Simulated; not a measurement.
Data:

Host crystal: wurtzite GaN, with a band gap (PBE, scalar-relativistic without spin-orbit coupling).

End structure of Al on the (0001) surface of wurtzite GaN (2x2 Ga adatom at T4; a constructed slab, bottom: 3 H on 4 bottom sites), one in a cell of 36 Å², started at the site 'hollow Ga-Ga-Ga':

```xyz
45
Lattice="6.4370 0.0000 0.0000 -3.2185 5.5746 0.0000 0.0000 0.0000 33.0000" Properties=species:S:1:pos:R:3 pbc="T T T"
N      1.6122     0.9274    10.6611
N      4.8248     0.9274    10.6604
N      0.0000     3.7198    10.6604
N      3.2184     3.7164    10.5875
Ga    -0.0003     1.8583    11.2864
Ga     3.2187     1.9411    11.2487
Ga    -1.6809     4.6038    11.2487
Ga     1.6808     4.6042    11.2498
N      0.0000     1.8582    13.2295
N      3.2185     1.8582    13.2295
N     -1.6092     4.6455    13.2295
N      1.6092     4.6455    13.2295
Ga     1.6092     0.9291    13.8758
Ga     4.8277     0.9291    13.8758
Ga     0.0000     3.7164    13.8758
Ga     3.2185     3.7164    13.8758
N      1.6071     0.9303    15.8424
N      4.8298     0.9255    15.8438
N      0.0042     3.7164    15.8438
N      3.2142     3.7188    15.8457
Ga     0.0017     1.8572    16.4997
Ga     3.2166     1.8575    16.4939
Ga    -1.6096     4.6474    16.4939
Ga     1.6095     4.6453    16.5062
N      0.0047     1.8554    18.4655
N      3.2136     1.8550    18.4620
N     -1.6089     4.6513    18.4620
N      1.6087     4.6458    18.4900
Ga     1.6097     0.9288    19.1643
Ga     4.8271     0.9575    19.1144
Ga    -0.0249     3.7027    19.1144
Ga     3.2432     3.7021    19.1124
N      1.6096     0.9289    21.1254
N      4.8276     0.9492    21.1034
N     -0.0175     3.7064    21.1034
N      3.2362     3.7061    21.1019
Ga     0.0191     1.8471    21.9208
Ga     3.1995     1.8475    21.9210
Ga    -1.6095     4.6672    21.9210
Ga     1.6096     4.6453    21.3697
H      1.5965     0.9365     9.6352
H      4.8405     0.9363     9.6345
H      0.0001     3.7017     9.6345
Ga     1.6084     0.9296    24.3053
Al    -1.6092     2.7873    23.8996
```

Model: 45-atom slab, 13.9 Å thick at the start with caps and adatoms under the adsorbate (thin: gaps and levels are the slab's own), 4x4x1 mesh, Fermi-Dirac 0.01 eV, dipole correction, 23 atoms held, the rest relaxed; start symmetry kept, larger cells not searched; spin-polarised, ending with about 0.1 μB a cell, a value that depends on the mesh; orders that need a larger cell were not tried, no spin-orbit, no U, no dispersion correction. The slab shows no gap over 0.04 eV on its mesh. At the end it is bonded to 3 Ga. In PBE it is, or lies within 0.03 eV of, the lowest of the starts that converged.

A negative adsorption energy means that the adsorbate is more stable on the surface than in its reference.

### Question
What change of the step from the bottom to the top vacuum level, against the clean slab does PBE run with an electronic-structure code give?

### Answer
-0.17 eV

### Question
What is the computed adsorption energy against an atom of fcc Al (PBE)?

### Answer
0.91 eV
